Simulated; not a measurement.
Model: Ge(100) surface of dimers buckled in the p(2x2) pattern, one row of 4 dimers, 4 layers, bottom layer H-capped and fixed; cell 8.1 x 16.1 Å; about 5 Å thick over its heavy atoms, 24 atoms held; the lower dihydride is canted and the layers over it are shifted sideways by a few tenths of an Å, alike in all states. All values below come from PBE-D3(BJ) (plane waves to 420 eV, PAW). Sampling: 2x1x1 k points. The slab states were run without spin polarisation. A thicker slab, a larger cell or a denser mesh can move such energies by a tenth of an eV or more. No zero-point or entropy terms are included. Relaxed states are local minima reached from one prepared geometry each.

One TMG a cell is brought to Ge(100) with buckled dimers. Relaxed result near the molecule:

```csv
atom,x (Å),y (Å),z (Å)
Ge(24),1.498,9.071,6.540
Ge(26),-4.009,9.069,6.433
Ga(a0),0.500,9.226,8.778
C(a1),0.093,7.556,9.751
H(a2),1.037,7.095,10.081
H(a3),-0.537,7.737,10.631
H(a4),-0.408,6.840,9.085
C(a5),-3.365,9.060,8.320
H(a6),-3.789,8.207,8.863
H(a7),-3.633,10.000,8.819
H(a8),-2.272,8.957,8.312
C(a9),0.163,11.060,9.432
H(a10),-0.110,11.081,10.494
H(a11),1.048,11.690,9.271
H(a12),-0.661,11.496,8.848
```

Task: What is the energy of this state against the free TMG and the slab before, and how much of it is dispersion?

Result: -1.83 eV (negative: bound); the D3 term gives -0.45 eV of it. Bonds to the surface: Ge(24)-Ga(a0) 2.46 Å, Ge(26)-C(a5) 1.99 Å. The Ga(a0)-C(a5) bond is broken: Ga(CH3)2 sits on one Ge of a dimer and CH3 on the other (Ge(26) and its CH3 are listed at a periodic image). The energy is thus that of dissociative adsorption, not of binding intact TMG.

Here TMG is trimethylgallium.
